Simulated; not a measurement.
Results of r²SCAN (PAW) for TeO2 (Pbca, No. 61).

Run with plane-wave cutoff 560 eV, 6×6×4 k mesh (along the axes of the cell as run), Fermi–Dirac smearing 0.01 eV, scalar-relativistic PAW data made under PBE.

On both sides of the equilibrium volume: at 15.608 Å³/atom the pressure is 0.56 GPa and the direct gap at Γ 2.651 eV; at 16.245 Å³/atom they are -0.45 GPa and 2.747 eV. The fitted bulk modulus is 25.1 GPa.

Task: Work out the volume deformation potential of this gap and its pressure coefficient, in two ways.

Result: a_V = dE_g/d ln V = (2.747 − 2.651)/ln(16.245/15.608) = 2.40 eV. Since dP = −B d ln V, dE_g/dP = −a_V/B = -96 meV/GPa. Straight from the pressures: (2.651 − 2.747)/(0.56 − (-0.45)) = -95 meV/GPa. At this level and over this range the gap at Γ narrows under pressure.

Spin–orbit coupling is not included.

The program is an electronic-structure code.
